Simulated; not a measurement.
**How far PBE and r2SCAN part for NaMgF3, pressure −1 GPa**

Take NaMgF3 in the cubic perovskite structure (space group Pm-3m, No. 221; a = 3.9551 Å; a cell from a computed database, its experimental status unchecked) as the base.

(Cell as relaxed with PBE.)

Levels (PAW): PBE (420 eV, scalar-relativistic without spin-orbit coupling); r2SCAN (500 eV, no spin-orbit coupling).

Each level relaxes its own structure.

```
base                      PBE    r2SCAN
-------------------  --------  --------
volume per atom      12.37 Å³  11.75 Å³
lattice parameter a   3.955 Å   3.887 Å
band gap              5.92 eV   7.07 eV
```

The change: hydrostatic tension (pressure −1 GPa).

```json
[
 {"quantity": "band gap", "PBE": "5.85 eV", "r2SCAN": "…"},
 {"quantity": "lattice parameter a", "PBE": "3.975 Å", "r2SCAN": "…"},
 {"quantity": "smallest direct gap", "PBE": "6.29 eV", "r2SCAN": "…"}
]
```

Problem. What does r2SCAN give?

Solution. 
- band gap, r2SCAN: 7.00 eV
- lattice parameter a, r2SCAN: 3.904 Å
- smallest direct gap, r2SCAN: 7.45 eV

PBE's band gap lies 1.15 eV below r2SCAN's; PBE's lattice parameter a lies 0.0703 Å above r2SCAN's (1.8 %); PBE's smallest direct gap lies 1.16 eV below r2SCAN's. Neither level is exact; r2SCAN is the comparison here, not a measurement.

Load acts through the strain it causes; cell and atoms are relaxed under it. No phonon test of stability was made. Many cubic perovskites are stable only at high temperature; tilts and polar distortions were not tested.
